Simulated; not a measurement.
Base system: CdF₂ in the fluorite structure (space group Fm-3m, No. 225; a = 5.481 Å). Axes: x, y, z lie along the cube axes.

Method: PBE (PAW, no SOC).

The change: the cell is scaled by 1.0300 in all directions; the atoms relax in the strained cell.

### Question
Predict the stress tensor and what it implies for the stiffness.

### Answer
Stress of the strained cell less that of the base (GPa, compression positive):
```
  -6.70    0.00    0.00
   0.00   -6.70    0.00
   0.00    0.00   -6.70
```

Then B = −ΔP/(ΔV/V₀) with ΔV/V₀ = 0.0927 gives secant stiffness values (nonlinear terms included at this strain): B ≈ 72 GPa.

As a check, the harmonic strain energy −½ V₀ Δσ:ε is 26 meV/atom; the computed energy rise is 29 meV/atom.

Whether these cells are dynamically stable was not tested.
